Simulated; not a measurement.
**SnS2: response to strain**

The parent structure is SnS2 in the CdI2 type structure (space group P-3m1, No. 164; a = 3.6695 Å, c = 5.8076 Å; layered, stacked along the Cartesian z axis). Axes: x lies along a and z along c of the hexagonal cell.

Strains are applied to the cell and any free atomic positions relax; under biaxial strain the out-of-plane vector relaxes too.

Computed with an electronic-structure code, PBE-D3(BJ), PAW, cutoff 420 eV, spin-orbit coupling left out, earlier PAW set.

Notes on the quantities. pressure: mean of the normal stresses, compression positive; electron mass: principal values.

| change | width of the top valence band | pressure | electron mass | band gap |
|---|---|---|---|---|
| base | 1.57 eV | 0.00 GPa | 0.24, 0.45, 0.76 mₑ (off the special points) | 1.27 eV |
| biaxial strain −4.92 %, plane normal [001], relaxed out of plane | 1.87 eV | [?] | – | 1.22 eV |
| biaxial strain −4.91 %, plane normal [001], relaxed out of plane | 1.87 eV | [?] | – | 1.22 eV |
| biaxial strain −2.67 %, plane normal [001], relaxed out of plane | 1.60 eV | 2.93 GPa | 0.22, 0.60, 0.70 mₑ (off the special points) | 1.38 eV |
| biaxial strain +0.57 %, plane normal [001], relaxed out of plane | 1.61 eV | -0.54 GPa | 0.24, 0.44, 0.78 mₑ (off the special points) | 1.20 eV |
| biaxial strain +1.06 %, plane normal [001], relaxed out of plane | 1.64 eV | -0.98 GPa | 0.25, 0.44, 0.79 mₑ (off the special points) | 1.14 eV |
| isotropic strain −0.67 % | 1.67 eV | 0.95 GPa | 0.24, 0.41, 0.75 mₑ (off the special points) | 1.26 eV |
| isotropic strain +0.35 % | 1.52 eV | -0.45 GPa | 0.24, 0.67, 0.80 mₑ (off the special points) | 1.27 eV |
| uniaxial strain ε_yy = +2.74 % | – | -1.42 GPa | 0.25, 0.49, 0.80 mₑ (off the special points) | 1.14 eV |
| uniaxial strain ε_zz = +3.53 % | 1.24 eV | -0.50 GPa | 0.24, 0.74, 0.89 mₑ (off the special points) | 1.43 eV |

Q: Complete the table.

A: 
- biaxial strain −4.92 %, plane normal [001], relaxed out of plane, pressure: 5.98 GPa
- biaxial strain −4.91 %, plane normal [001], relaxed out of plane, pressure: 5.96 GPa

Effective masses come from finite differences of ±0.01 Å⁻¹ about the lowest conduction level among the sampled k-points (10×10×6 mesh and band path). Off the special points this can lie beside the true minimum, so jumps in the masses between rows may come from the sampling and not from the strain. No phonon test of stability was made. Labels are those of the standard path for the cell's own space group.
